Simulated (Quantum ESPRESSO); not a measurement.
Quantum ESPRESSO run on Y₂Ir₂O₇ (Fd-3m, 22 atoms in the cell): self-consistent single point.

Method: PBEsol, GBRV 1.5 ultrasoft (PBESOL) pseudopotentials (plane waves; Quantum ESPRESSO).

```
Y2Ir2O7
1.0
   -5.09283     0.00000     5.09283
    0.00000     5.09283     5.09283
   -5.09283     5.09283     0.00000
Y Ir O
4 4 14
Cartesian
 -3.81962   6.36603   3.81962
 -3.81962   3.81962   6.36603
 -6.36603   3.81962   3.81962
 -6.36603   6.36603   6.36603
 -3.81962   1.27321   3.81962
 -3.81962   3.81962   1.27321
 -1.27321   3.81962   3.81962
 -1.27321   1.27321   1.27321
 -5.09283   5.09283   2.16883
 -2.54641   2.54641   4.71524
 -5.09283   5.09283   8.01682
 -2.54641   2.54641   0.37758
 -5.09283   2.16883   5.09283
 -2.54641   4.71524   2.54641
 -5.09283   8.01682   5.09283
 -2.54641   0.37758   2.54641
 -2.16883   5.09283   5.09283
 -4.71524   2.54641   2.54641
 -8.01682   5.09283   5.09283
 -0.37758   2.54641   2.54641
 -7.63924   7.63924   7.63924
 -5.09283   5.09283   5.09283
```
Moments meant for the start (each program seeds them in its own way; μB, in the order of the atoms Y Y Y Y Ir Ir Ir Ir O O O O O O O O O O O O O O): 0.0 0.0 0.0 0.0 1.0 1.0 1.0 1.0 0.0 0.0 0.0 0.0 0.0 0.0 0.0 0.0 0.0 0.0 0.0 0.0 0.0 0.0.

Reference input (self-consistent single point, DFT, PBEsol, plane waves, GBRV 1.5 ultrasoft (PBESOL) pseudopotentials): ecutwfc = 40 Ry; ecutrho = 320 Ry; occupations = smearing; smearing = gauss; degauss = 0.0036749 Ry; nspin = 2; potentials = {Y: y_pbesol_v1.4.uspp.F.UPF, Ir: ir_pbesol_v1.2.uspp.F.UPF, O: o_pbesol_v1.2.uspp.F.UPF}; K_POINTS = automatic 3 3 3 1 1 1; conv_thr = 1e-10 Ry; mixing_beta = 0.5. This run's input differs from it in these lines:

```diff
@@ -14,4 +14,4 @@
  ntyp = 3,
- ecutwfc = 40,
- ecutrho = 320,
+ ecutwfc = 28,
+ ecutrho = 224,
  occupations = 'smearing',
```

Output (repeated stretches shortened):

```
     Self-consistent Calculation

     iteration #  1     ecut=    28.00 Ry     beta= 0.50

---- Real-time Memory Report at c_bands before calling an iterative solver
           491 MiB given to the printing process from OS
           222 MiB allocation reported by mallinfo(arena+hblkhd)
------------------

     negative rho (up, down):  6.740E-01 5.749E-01

     total energy              =   -1544.95401916 Ry
     estimated scf accuracy    <      11.19001913 Ry

     total magnetization       =     4.00 Bohr mag/cell
     absolute magnetization    =     4.27 Bohr mag/cell

     iteration #  2     ecut=    28.00 Ry     beta= 0.50

   [... lines left out ...]
     atom  12 (R=0.081)  charge=  5.5179  magn=  0.0339
     atom  13 (R=0.081)  charge=  5.5179  magn=  0.0339
     atom  14 (R=0.081)  charge=  5.5179  magn=  0.0339
     atom  15 (R=0.081)  charge=  5.5179  magn=  0.0339
     atom  16 (R=0.081)  charge=  5.5179  magn=  0.0339
     atom  17 (R=0.081)  charge=  5.5179  magn=  0.0339
     atom  18 (R=0.081)  charge=  5.5179  magn=  0.0339
     atom  19 (R=0.081)  charge=  5.5179  magn=  0.0339
     atom  20 (R=0.081)  charge=  5.5179  magn=  0.0339
     atom  21 (R=0.081)  charge=  5.5883  magn=  0.0003
     atom  22 (R=0.081)  charge=  5.5883  magn=  0.0003
     End of self-consistent calculation

     the Fermi energy is    12.5384 ev

!    total energy              =   -1549.58085109 Ry
     estimated scf accuracy    <          5.5E-11 Ry
     smearing contrib. (-TS)   =      -0.00111320 Ry
     internal energy E=F+TS    =   -1549.57973789 Ry

     total magnetization       =     1.58 Bohr mag/cell
     absolute magnetization    =     1.71 Bohr mag/cell

     convergence has been achieved in  16 iterations

     negative rho (up, down):  6.429E-01 6.037E-01

     Forces acting on atoms (cartesian axes, Ry/au):

     atom    1 type  1   force =     0.00000000    0.00000000   -0.00000000
     atom    2 type  1   force =     0.00000000   -0.00000000   -0.00000000
     atom    3 type  1   force =     0.00000000    0.00000000    0.00000000
   [... lines left out ...]
     Total force =     0.023070     Total SCF correction =     0.000001
   [... lines left out ...]

     negative rho (up, down):  6.429E-01 6.037E-01
          total   stress  (Ry/bohr**3)                   (kbar)     P=     -190.70
  -0.00129634   0.00000000   0.00000000         -190.70        0.00        0.00
   0.00000000  -0.00129634  -0.00000000            0.00     -190.70       -0.00
   0.00000000  -0.00000000  -0.00129634            0.00       -0.00     -190.70

   JOB DONE.
```

The run converged in 16 iterations. Against the reference run the free energy rises by 184 meV/atom, the pressure goes from -4.80 to -19.07 GPa, the largest force goes from 0.185 to 0.171 eV/Å and the size of the net moment stays at 0.07 μB/atom.

The starting cell comes from a database of computed structures (which also holds hypothetical and non-ambient phases and stackings), without a prior relaxation at this level. The run is ferromagnetic, without spin–orbit coupling or a Hubbard U, and the Ir moments shrank from 1 to about 0.2 μB. This isn't the real ground state: Y₂Ir₂O₇ is an insulator with non-collinear (all-in–all-out) antiferromagnetic order, for which spin–orbit coupling matters. At the lowered cutoff the pressure carries the error of an incomplete plane-wave basis.

Cost on one core of a shared machine: roughly 10 min.
